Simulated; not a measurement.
**What isotropic strain −5.95 % does to HgTe**

Consider HgTe in the zinc blende structure (space group F-43m, No. 216; a = 6.651 Å).

The change: the cell is scaled by 0.9405 in all directions; the atoms relax in the strained cell.

The values are results of PBE/PAW, no SOC, earlier PAW set, not measurements. Γ-centred 12×12×12 mesh, Fermi–Dirac width 0.05 eV.

```tsv
quantity	base	changed	shift
space group	F-43m (No. 216)	F-43m (No. 216)	–
shortest interatomic distance	2.880 Å	2.708 Å	-0.1714 Å
energy relative to the base (free energy F)	0 meV/atom	+162 meV/atom	+162 meV/atom
pressure	0.0 GPa	10.1 GPa	+10.1 GPa
band gap	zero	zero	–
```

Spin-orbit coupling, missing from the scalar runs, can matter with Hg and Te. Whether these cells are dynamically stable was not tested; real HgTe leaves the zinc blende structure well below the pressure of the compressed cell. The final runs are not spin-polarised. Unstrained HgTe really is a zero-gap semimetal, with inverted bands at Γ. In the compressed cell the zero gap can be the functional's error, since PBE tends to place the s-like level too low.
